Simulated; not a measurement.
Start of a relaxation of SnSe2 on ZrSe2 (ZrSe2 octahedral (1T); SnSe2 octahedral (1T); layers strained to one cell):

```xyz
6
Lattice="3.7550 0.0000 0.0000 -1.8775 3.2520 0.0000 0.0000 0.0000 27.4400" Properties=species:S:1:pos:R:3 pbc="T T T"
Se     1.8775     1.0840     9.0000
Zr     0.0000     0.0000    10.5800
Se     0.0000     2.1680    12.1600
Se     0.0000     2.1680    15.2600
Sn     0.0000     0.0000    16.8500
Se     1.8775     1.0840    18.4400
```

The numbers are results of PBE+D3(BJ) (plane waves to 420 eV, PAW), not measurements. Spin–orbit coupling is left out. Its k-point mesh 9×9×1, Fermi–Dirac width 0.01 eV. A dipole correction is on.

Held fixed: the whole cell; free forces relaxed under 0.012 eV/Å.

What does it relax into, and how much energy is released?

The energy falls by 0.080 eV, and the end has space group P3m1, which the start had and the run cannot lower; the largest move of an atom within the cell is 0.267 Å (Se6).

```xyz
6
Lattice="3.7550 0.0000 0.0000 -1.8775 3.2520 0.0000 0.0000 0.0000 27.4400" Properties=species:S:1:pos:R:3 pbc="T T T"
Se     1.8775     1.0840     8.7551
Zr     0.0000     0.0000    10.3480
Se     0.0000     2.1680    11.9375
Se     0.0000     2.1680    15.4587
Sn     0.0000     0.0000    17.0836
Se     1.8775     1.0840    18.7070
```
